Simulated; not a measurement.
The reference is CsSnI3 in the cubic perovskite structure (space group Pm-3m, No. 221; a = 6.271 Å). Axes: x, y, z lie along the cube axes.

Method: plane-wave PAW DFT at the PBE level (unnamed code 420 eV), no spin-orbit coupling.

Strains are applied to the cell and any free atomic positions relax; under biaxial strain the out-of-plane vector relaxes too.

One change was made to it. Results:

The energy goes up by 8.3 meV/atom; the pressure (mean of the normal stresses, compression positive) shrinks by 0.72 GPa to -0.61 GPa; the hole mass changes from 0.048 mₑ (at R) to 0.065 mₑ out of plane, 0.076 mₑ in plane (at R).

Task: Which of these changes matches the shifts?
A) biaxial strain +1.20 %, plane normal [001], relaxed out of plane
B) biaxial strain +2.40 %, plane normal [001], relaxed out of plane
C) biaxial strain +1.80 %, plane normal [001], relaxed out of plane
D) biaxial strain +0.60 %, plane normal [001], relaxed out of plane
E) biaxial strain +3.00 %, plane normal [001], relaxed out of plane

Result: E, biaxial strain +3.00 %, plane normal [001], relaxed out of plane. For comparison, the energy relative to the base in the other runs: biaxial strain +1.80 %, plane normal [001], relaxed out of plane gives +2.7 meV/atom; biaxial strain +2.40 %, plane normal [001], relaxed out of plane gives +5.2 meV/atom; biaxial strain +0.60 %, plane normal [001], relaxed out of plane gives 0.0 meV/atom; biaxial strain +1.20 %, plane normal [001], relaxed out of plane gives +1.0 meV/atom.

Spin-orbit coupling, missing from the scalar runs, can matter with I. The levels and masses belong to the bands next to the band gap. Effective masses come from finite differences of ±0.01 Å⁻¹. Stability against distortions was not tested. Many cubic perovskites are stable only at high temperature; tilts and polar distortions were not tested.
